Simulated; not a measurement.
Consider a (001) superlattice of 4 unit cells of PbTiO3 and 4 of SrHfO3 (both in the cubic perovskite type), in-plane lattice that of SrHfO3; the first cation plane of SrHfO3 is replaced by that of PbTiO3, so both interfaces are alike; the cell holds Pb5O24Ti4Hf4Sr3 (PbTiO3 and SrHfO3 held in this type, which need not be the stable form; untilted and non-polar, as the cell's symmetry holds it, where a distortion can lie lower).

Method: PBE (plane waves to 420 eV, PAW). Spin–orbit coupling is left out; the runs are not spin-polarised; with elements this heavy it can move edges by tenths of an eV. Its k-point mesh 6×6×1, Fermi–Dirac width 0.01 eV.

**Question.** Predict its period and gap.

**Answer.** 
- period = 31.99 Å
- in-plane lattice vector = 4.150 Å
- strain of bulk PbTiO3 held on this lattice, in plane and along the normal = +4.64 %, then -3.21 %
- PBE gap of the superlattice over the mesh and listed points off it = 1.50 eV
- band offsets = not given, since the middle of a layer isn't like its bulk (the averaged potential bends, or planes rumple or pair)
